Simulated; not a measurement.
```
CELL_PARAMETERS angstrom
      3.88221     0.00000     0.00000
      0.00000     3.88221     0.00000
      0.00000     0.00000    30.80440
ATOMIC_POSITIONS crystal
  Ca 0.00000 0.00000 0.00005
  O  0.50000 0.50000 0.99890
  Ti 0.50000 0.50000 0.06186
  O  0.50000 0.00000 0.06168
  O  0.00000 0.50000 0.06168
  Ca 0.00000 0.00000 0.12535
  O  0.50000 0.50000 0.12492
  Ti 0.50000 0.50000 0.18789
  O  0.50000 0.00000 0.18790
  O  0.00000 0.50000 0.18790
  Ca 0.00000 0.00000 0.25096
  O  0.50000 0.50000 0.25096
  Ti 0.50000 0.50000 0.31403
  O  0.50000 0.00000 0.31402
  O  0.00000 0.50000 0.31402
  Ca 0.00000 0.00000 0.37657
  O  0.50000 0.50000 0.37700
  Ti 0.50000 0.50000 0.44006
  O  0.50000 0.00000 0.44023
  O  0.00000 0.50000 0.44023
  Ca 0.00000 0.00000 0.50187
  O  0.50000 0.50000 0.50302
  V  0.50000 0.50000 0.56417
  O  0.50000 0.00000 0.56345
  O  0.00000 0.50000 0.56345
  Sr 0.00000 0.00000 0.62602
  O  0.50000 0.50000 0.62627
  V  0.50000 0.50000 0.68842
  O  0.50000 0.00000 0.68842
  O  0.00000 0.50000 0.68842
  Sr 0.00000 0.00000 0.75096
  O  0.50000 0.50000 0.75096
  V  0.50000 0.50000 0.81350
  O  0.50000 0.00000 0.81350
  O  0.00000 0.50000 0.81350
  Sr 0.00000 0.00000 0.87590
  O  0.50000 0.50000 0.87565
  V  0.50000 0.50000 0.93775
  O  0.50000 0.00000 0.93847
  O  0.00000 0.50000 0.93847
```

Method: PBE (plane waves to 420 eV, PAW). No spin–orbit coupling; the runs are not spin-polarised. Its k-point mesh 10×10×2, Fermi–Dirac width 0.05 eV.

Q: This cell holds two materials in layers. Name them, and give its main results.

A: A (001) superlattice of 4 unit cells of CaTiO3 and 4 of SrVO3 (both in the cubic perovskite type), in-plane lattice that of CaTiO3; the first cation plane of SrVO3 is replaced by that of CaTiO3, so both interfaces are alike; the cell holds Ca5O24Ti4V4Sr3 (CaTiO3 held in this type, which need not be the stable form; untilted and non-polar, as the cell's symmetry holds it, where a distortion can lie lower).
strain of bulk SrVO3 held on this lattice, in plane and along the normal: +0.62 %, then -0.46 %
band offsets: not given, since the middle of a layer isn't like its bulk (the averaged potential bends, or planes rumple or pair)
